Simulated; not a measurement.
# One system, several functionals: AlN (wurtzite), pyramidal I {10-11} plane, cut in the gap of 1.08 Å between Al and N layers, slip along 1/3<11-20>

Plane waves (420 eV; r2SCAN 500 eV), PAW. Every level runs on PBE's geometry and lattice, references too; where a level's own lattice differs, its energies carry a bias. One fault in a tilted cell, atoms relaxed along the normal alone, height held. The relaxation kept the symmetry of its start, so a lower minimum of less symmetry isn't excluded. Γ-centred 9×5×2 mesh, Fermi-Dirac smearing of 0.05 eV. No spin-orbit coupling.

```csv
level,"highest fault energy of the shifts 1/6, 1/3, 1/2 and 2/3 (J/m²)",pressure of the bulk reference at PBE's lattice (GPa),cost of a single point against PBEsol's (rough)
LDA,3.22,-8.1,1.0
PBEsol,3.28,-3.4,1
PBE,3.32,0.0,like PBEsol
r2SCAN,3.47,-4.6,3
```
